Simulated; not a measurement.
Ni on the Si site + C vacancy (Ni_Si+V_C) in 4H silicon carbide (the name describes the start): one set of geometries, relaxed with PBE, evaluated (PAW, plane waves to 420 eV, 500 eV under r2SCAN) with PBE, r2SCAN.

Set-up: 96-site cell; 2×2×2 shifted k-points; start: the Si(k) site; C(k) 1.90 Å away, along c; charged states image-corrected; no Hubbard U; energies good to tenths of an eV; relaxed from one start, so a lower configuration may exist; flagged in the runs: a host whose relaxation on this sampling wasn't shown to rest.

| quantity | PBE | r2SCAN |
|---|---|---|
| host gap (eV) | 2.23 | [?] |
| ε(+1/0) above the VBM (eV) | 0.36 | not settled |
| ε(0/−1) above the VBM (eV) | 0.71 | not settled |
| largest moment on one atom at charge −1 (μB) | 0.13 | [?] |

Problem. Given the lower rungs, what does r2SCAN give?

Solution. 
- host gap (eV), r2SCAN: 2.59
- largest moment on one atom at charge −1 (μB), r2SCAN: 0.16

The program is a quantum-chemistry and plane-wave code.
